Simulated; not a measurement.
```yaml
crystal:
  lattice:
    - [17.00000, 0.00000, 0.00000]
    - [0.00000, 17.00000, 0.00000]
    - [0.00000, 0.00000, 4.92628]
  atoms:
    - { symbol: Se, position: [0.41637, 0.39772, 0.90594] }
    - { symbol: Se, position: [0.32147, 0.43611, 0.23780] }
    - { symbol: Se, position: [0.33522, 0.33814, 0.56791] }
    - { symbol: Se, position: [0.65533, 0.35645, 0.87844] }
    - { symbol: Se, position: [0.59338, 0.43324, 0.21707] }
    - { symbol: Se, position: [0.55982, 0.33419, 0.54078] }
    - { symbol: Se, position: [0.55123, 0.64167, 0.21893] }
    - { symbol: Se, position: [0.48448, 0.56289, 0.54730] }
    - { symbol: Se, position: [0.45300, 0.65548, 0.88582] }
```

Level of theory: PBE+D3(BJ) (plane waves to 420 eV, PAW). Mesh 1×1×8. No spin polarisation. Isolated but for its images some 11 Å away. A hypothetical bundle of three separate Se chains. One short period limits its shape, which has no symmetry; lower forms weren't sought. Values not marked SOC lack spin–orbit coupling.

Task: Tabulate the two highest filled and two lowest empty levels along the axis, from the valence top.

Result: 
| k (2π/c) | v2 (eV) | v1 (eV) | c1 (eV) | c2 (eV) |
|---|---|---|---|---|
| 0.000 | -0.37 | -0.13 | 2.24 | 2.48 |
| 0.042 | -0.37 | -0.14 | 2.23 | 2.44 |
| 0.083 | -0.35 | -0.15 | 2.22 | 2.37 |
| 0.125 | -0.32 | -0.16 | 2.18 | 2.29 |
| 0.167 | -0.28 | -0.16 | 2.11 | 2.24 |
| 0.208 | -0.24 | -0.14 | 2.02 | 2.20 |
| 0.250 | -0.22 | -0.10 | 1.92 | 2.16 |
| 0.292 | -0.21 | -0.06 | 1.82 | 2.11 |
| 0.333 | -0.21 | -0.02 | 1.72 | 2.05 |
| 0.375 | -0.23 | 0.00 | 1.62 | 1.98 |
| 0.417 | -0.26 | 0.00 | 1.54 | 1.91 |
| 0.458 | -0.24 | -0.01 | 1.49 | 1.85 |
| 0.500 | -0.22 | -0.01 | 1.47 | 1.83 |
